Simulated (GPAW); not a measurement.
Worked example: self-consistent single point of GeTe (R3m, 2 atoms in the cell) in GPAW.

Level of theory: PBE, GPAW PAW datasets PBE (gpaw-data 1.0.1) (plane waves; GPAW).

```xyz
2
Lattice="2.1008 1.2129 3.6901 -2.1008 1.2129 3.6901 0.0000 -2.4258 3.6901" Properties=species:S:1:pos:R:3 pbc="T T T"
Ge     0.0000     0.0000    11.0342
Te     0.0000     0.0000     5.8537
```

Reference input (self-consistent single point, DFT PBE, plane waves, GPAW PAW datasets PBE (gpaw-data 1.0.1)): mode = pw; ecut = 600 eV; xc = PBE; kpts = 5 5 5; mesh shift (steps) = 0 0 0; occupations.name = fermi-dirac; occupations.width = 0 eV; nbands = -8; convergence.bands = -6; symmetry.symmorphic = false; symmetry.tolerance = 0.0005; maxiter = 150. This run's input differs from it in these lines:

```diff
@@ -1,2 +1,3 @@
 from ase import Atoms
+from ase.dft.kpoints import monkhorst_pack
 from ase.units import GPa
@@ -14,3 +15,3 @@
             xc='PBE',
-            kpts=(5, 5, 5),
+            kpts=monkhorst_pack((5, 5, 5)) + [0.5 / 5, 0.5 / 5, 0.5 / 5],
             occupations={'name': 'fermi-dirac', 'width': 0.0},
```

Output, abridged:

```
     iter     time        total  log10-change:
                         energy   eigst   dens
iter:   1 --:--:--    -7.943281   +0.09
iter:   2 --:--:--    -7.944916   -0.71  -1.27
iter:   3 --:--:--    -7.941466c  -2.33  -1.29
iter:   4 --:--:--    -7.944645c  -3.52  -1.61
iter:   5 --:--:--    -7.941007c  -3.61  -1.76
iter:   6 --:--:--    -7.941032c  -5.33  -2.55
iter:   7 --:--:--    -7.941004c  -5.48  -2.65
iter:   8 --:--:--    -7.941003c  -6.14  -3.06
iter:   9 --:--:--    -7.941003c  -6.61  -3.30
iter:  10 --:--:--    -7.941003c  -7.65c -3.94
iter:  11 --:--:--    -7.941003c  -8.86c -4.16c
Converged after 11 iterations.

Dipole moment: (-0.000000, -0.000000, 1.405742) |e|*Ang

Energy contributions relative to reference atoms: (reference = -241888.321286)

Kinetic:        +11.463654
Potential:      -12.040778
External:        +0.000000
XC:              -7.512039
Entropy (-ST):   +0.000000
Local:           +0.148160
SIC:             +0.000000
--------------------------
Free energy:     -7.941003
Extrapolated:    -7.941003

Showing only first 2 kpts
 Kpt  Band  Eigenvalues  Occupancy
  0     3      3.79137    2.00000
  0     4      5.01984    2.00000
  0     5      7.17328    0.00000
  0     6      8.57647    0.00000

  1     3      4.25366    2.00000
  1     4      4.25366    2.00000
  1     5      8.37863    0.00000
  1     6      8.73551    0.00000

Fermi level: 6.08366

Gap: 1.094 eV
Transition (v -> c):
   [... lines left out ...]
Direct/indirect transitions are different
Direct gap: 1.201 eV
Transition at: (s=0, k=18, n=4, [0.50, 0.50, 0.50])
Energy (eV): -7.941003

Forces in eV/Ang:
  0 Ge   -0.00000    0.00000   -0.13965
  1 Te    0.00000   -0.00000    0.13807

Stress tensor:
     0.000307    -0.000000     0.000000
    -0.000000     0.000307     0.000000
     0.000000     0.000000     0.005630
Stress (GPa, Voigt): [ 0.0492  0.0492  0.902   0.      0.     -0.    ]
```

The run converged in 11 iterations. GPAW prints stress with tension positive. Against the reference run the free energy drops by 2.7 meV/atom, the pressure hardly changes (-0.28 to -0.33 GPa), the largest force moves little (0.143 to 0.140 eV/Å) and the gap on the mesh goes from 0.767 to 1.094 eV.

The starting cell comes from a database of computed structures (which also holds hypothetical and non-ambient phases and stackings), without a prior relaxation at this level. Its lattice was rescaled by up to half a per cent. One atom was moved a little off its site on purpose. Spin-orbit coupling is off. Another mesh or the band path of this cell gives a smaller gap, so this value is not converged in the mesh.
